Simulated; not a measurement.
**ZnS (P6₃mc, No. 186, 16 atoms in the cell; start COD 9000086; 8H polytype, with eight ZnS layers stacked along c, not the two-layer wurtzite): properties by level of theory**

```tsv
level (code)	lattice parameter a (Å)	lattice parameter c (Å)	cohesive energy (eV/atom)
LDA	3.743	…	3.72
PBE	3.848	25.161	…
PBEsol	…	…	…
PBE-D3(BJ)	3.799	24.854	…
r²SCAN	3.809	…	…
r²SCAN+rVV10	3.795	24.821	…
```

### Question
What belongs in the gaps?

### Answer

- LDA, lattice parameter c (Å): 24.489
- PBE, cohesive energy (eV/atom): 2.91
- PBEsol, lattice parameter a (Å): 3.786
- PBEsol, lattice parameter c (Å): 24.762
- PBEsol, cohesive energy (eV/atom): 3.30
- PBE-D3(BJ), cohesive energy (eV/atom): 3.21
- r²SCAN, lattice parameter c (Å): 24.912
- r²SCAN, cohesive energy (eV/atom): 3.19
- r²SCAN+rVV10, cohesive energy (eV/atom): 3.35

Caveats: the relaxation could not lower the start's symmetry, so the cell can be a saddle point above a distorted one (LDA, PBE, PBEsol, PBE-D3(BJ), r²SCAN, r²SCAN+rVV10). The program's density-functional and Hartree–Fock values are scalar-relativistic unless marked +SOC, with PAW data made under PBE.

Free atoms are spin-polarised, in the lowest state found; at levels without +SOC their spin–orbit coupling is left out.

Static lattice: no zero-point or thermal effects.
